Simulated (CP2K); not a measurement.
A self-consistent single point of a (001) slab of Pd (cut from a parent of space group no. 225; 4 atoms in the cell) with CP2K.

Method of the run: PBE, GPW, DZVP-MOLOPT-SR-GTH basis, GTH-PBE potentials (GTH_POTENTIALS) (CP2K).

The change in words: atoms moved at random. Reference geometry:
```
Pd
1.0
    2.71483     0.00000     0.00000
   -2.71483     2.71483     0.00000
    0.00000     0.00000    21.87600
Pd
4
Direct
  0.00000   0.00000   0.45523
  0.00000   0.50000   0.36570
  0.00000   0.00000   0.63430
  0.00000   0.50000   0.54477
```

Reference input (self-consistent single point, DFT PBE, GPW, DZVP-MOLOPT-SR-GTH basis, GTH-PBE potentials (GTH_POTENTIALS)): CUTOFF = 500 Ry; REL_CUTOFF = 50 Ry; SMEAR/METHOD = FERMI_DIRAC; ELECTRONIC_TEMPERATURE = 580.23 K; KPOINTS/SCHEME = MONKHORST-PACK 11 11 1; XC_FUNCTIONAL = PBE; Pd/BASIS_SET = DZVP-MOLOPT-SR-GTH; Pd/POTENTIAL = GTH-PBE-q18; METHOD = GPW; EPS_DEFAULT = 1e-11; NGRIDS = 5; SCF_GUESS = ATOMIC. This run's input differs from it in these lines:

```diff
@@ -69,6 +69,6 @@
       SCALED
-      Pd       0.00000000     0.00000000     0.45523400
-      Pd       1.00000000     0.50000000     0.36569800
-      Pd       0.00000000     0.00000000     0.63430200
-      Pd       1.00000000     0.50000000     0.54476600
+      Pd       0.00335700     0.00777700     0.45550100
+      Pd       1.00372900     0.49662900     0.36476200
+      Pd      -0.00668600     0.01632900     0.63503500
+      Pd       0.99960000     0.47926500     0.54470300
     &END COORD
```

Output (repeated stretches shortened):

```
 SCF WAVEFUNCTION OPTIMIZATION

  Step     Update method      Time    Convergence         Total energy    Change
     1 NoMix/Diag. 0.30E+00      -     0.43013083      -509.6381426991 -5.10E+02
     2 Broy./Diag. 0.30E+00      -     0.30960252      -517.5673349062 -7.93E+00
     3 Broy./Diag. 0.30E+00      -     0.42350696      -510.2005370111  7.37E+00
     4 Broy./Diag. 0.30E+00      -     0.25196114      -509.6562132322  5.44E-01
     5 Broy./Diag. 0.30E+00      -     0.07537934      -508.5305036325  1.13E+00
     6 Broy./Diag. 0.30E+00      -     0.07514335      -508.6440148301 -1.14E-01
   [... 15 lines left out ...]
    22 Broy./Diag. 0.30E+00      -     0.00000757      -508.9648832514 -1.85E-05
    23 Broy./Diag. 0.30E+00      -     0.00000400      -508.9648900976 -6.85E-06
    24 Broy./Diag. 0.30E+00      -     0.00000224      -508.9648964320 -6.33E-06
    25 Broy./Diag. 0.30E+00      -     0.00000063      -508.9649112606 -1.48E-05
  *** SCF run converged in    25 steps ***

  Overlap energy of the core charge distribution:               0.00000000000000
  Self energy of the core charge distribution:               -891.69475643645399
  Core Hamiltonian energy:                                    211.44371559868901
  Hartree energy:                                             221.80185692695449
  Exchange-correlation energy:                                -50.51293099584787
  Electronic entropic energy:                                  -0.00279635178489
  Fermi energy:                                                 0.08556739423271

  Total energy:                                              -508.96491126064939
  Total energy (extrapolated to T->0):                       -508.96351308475693

                     Mulliken Population Analysis

   [... lines left out ...]

 STRESS| Analytical stress tensor [bar]
 STRESS|                        x                   y                   z
 STRESS|      x        1.98671043066E+04  -9.49116955797E+02   3.59656396662E+03
 STRESS|      y       -9.49116955797E+02   1.99556103945E+04  -2.50557852915E+03
 STRESS|      z        3.59656396662E+03  -2.50557852915E+03   2.87753471379E+04
 STRESS| 1/3 Trace                                             2.28660206130E+04
```

The run converged in 25 iterations. Against the reference run the free energy rises by 8.5 meV/atom and the largest force goes from 0.476 to 0.703 eV/Å.

The starting cell comes from a database of computed structures (which also holds hypothetical and non-ambient phases and stackings), without a prior relaxation at this level. The slab is cut from that crystal, and its faces are unrelaxed. Its lattice was rescaled in the plane by a random factor within 2.5 % of one. For this run, on top of that: atoms moved at random. Spin polarisation is off. The two faces of the reference slab are equivalent by symmetry, which the random moves break slightly; no dipole correction was used. Values carry the incompleteness of an atom-centred basis.

Cost on one core of a shared machine: roughly 70 s.
